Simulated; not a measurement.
Input and output of a self-consistent single point for HfC (P1, 2 atoms in the cell) (unnamed code).

Computed with PBEsol, default PAW files made with PBE (plane waves; the unnamed code).

```yaml
crystal:
  lattice:
    - [0.00000, 2.31714, 2.31714]
    - [2.31714, 0.00000, 2.31714]
    - [2.31714, 2.31714, 0.00000]
  atoms:
    - { symbol: Hf, position: [0.99959, 0.00199, 0.00347] }
    - { symbol: C, position: [0.50041, 0.49801, 0.49654] }
```

Reference input (self-consistent single point, DFT, PBE, plane waves, default PAW files): kpoints.mp_grid.grid = 10 10 10; hamiltonian.xc = pbe; hamiltonian.pseudopotentials = {kind: paw} (the program's default PAW files); scf.occupations.method = gaussian; scf.occupations.width = 0.0073 Ry. This run's input differs from it in these lines:

Unnamed-code input:
```diff
@@ -12,3 +12,3 @@
 hamiltonian:
-  xc: pbe
+  xc: pbesol
   pseudopotentials:
```

Output (repeated stretches shortened):

```
SCF iter   1: F=—  HF=-15846.701491 eV  |F-HF|=—  |Δ(HF+E_count)|=         —  Δρ=9.28e-3  dr2=2.69e-2  ethr=1.77e-3  ⟨swp⟩=4.9  Hψ=39343  notcnv=0
all-band conjugate gradients solve this SCF's bands
preconditioner: auto → Kerker (q_TF=auto, 2.815 Å⁻¹)
SCF iter   2: F=—  HF=-15846.695191 eV  |F-HF|=—  |Δ(HF+E_count)|=   6.30e-3  Δρ=2.96e-3  dr2=2.57e-3  ethr=8.98e-5  ⟨swp⟩=1.1  Hψ=13699  notcnv=0  defer=1
   [... lines left out ...]
SCF iter   4: F=—  HF=-15846.694605 eV  |F-HF|=—  |Δ(HF+E_count)|=   2.05e-5  Δρ=4.52e-4  dr2=2.59e-5  ethr=1.34e-7  ⟨swp⟩=2.1  Hψ=17663  notcnv=0  defer=1
SCF iter   5: F=—  HF=-15846.694607 eV  |F-HF|=—  |Δ(HF+E_count)|=   2.40e-6  Δρ=1.29e-4  dr2=3.16e-6  ethr=8.65e-8  ⟨swp⟩=1.2  Hψ=9799  notcnv=0  defer=1
SCF iter   6: F=—  HF=-15846.694606 eV  |F-HF|=—  |Δ(HF+E_count)|=   1.04e-6  Δρ=2.48e-5  dr2=8.25e-8  ethr=3.33e-10  ⟨swp⟩=4.2  Hψ=49656  notcnv=0
SCF iter   7: F=-15846.694606 eV  HF=-15846.694606 eV  |F-HF|=3.25e-8  |Δ(HF+E_count)|=   1.86e-9  Δρ=9.23e-6  dr2=1.68e-8  ethr=2.75e-10  ⟨swp⟩=3.9  Hψ=30739  notcnv=0
SCF 1 converged in 7 iterations: F = -15846.694606 eV  dr2 = 1.68e-8
Free energy (F): -15846.694606 eV
Internal energy: -15846.692961 eV  (E = F + TS)
E sigma→0 (E₀):  -15846.693784 eV
Entropy (-TS):   -0.001645 eV (-0.823 meV/atom)
Fermi energy:    20.249501 eV
--- Forces (eV/Å), atoms counted from 1 ---
  atom   1  Hf    -0.20505102    -0.11533786    -0.05983997
  atom   2  C      0.20505395     0.11533983     0.05984113
--- Stress (GPa, compression-positive) ---
       -4.040420      -0.062083      -0.032297
       -0.062083      -4.162576      -0.018246
       -0.032297      -0.018246      -4.202712
  P = ⅓ Tr σ = -4.1352 GPa (-41.352 kbar)
  The stress holds the Pulay correction. Without it, at fixed plane waves, as pw.x and ABINIT print it: P = -4.3806 GPa
```

The run converged in 7 iterations. Against the reference run the pressure goes from 2.75 to -4.14 GPa and the largest force moves little (0.242 to 0.243 eV/Å).

The starting cell comes from a database of computed structures (which also holds hypothetical and non-ambient phases and stackings), without a prior relaxation at this level. Its atoms were displaced at random from the sites of space group no. 225. With a pressure of about -4 GPa the cell is away from its equilibrium volume at this level. The unnamed code's pressure includes its estimate of the finite-basis (Pulay) stress.
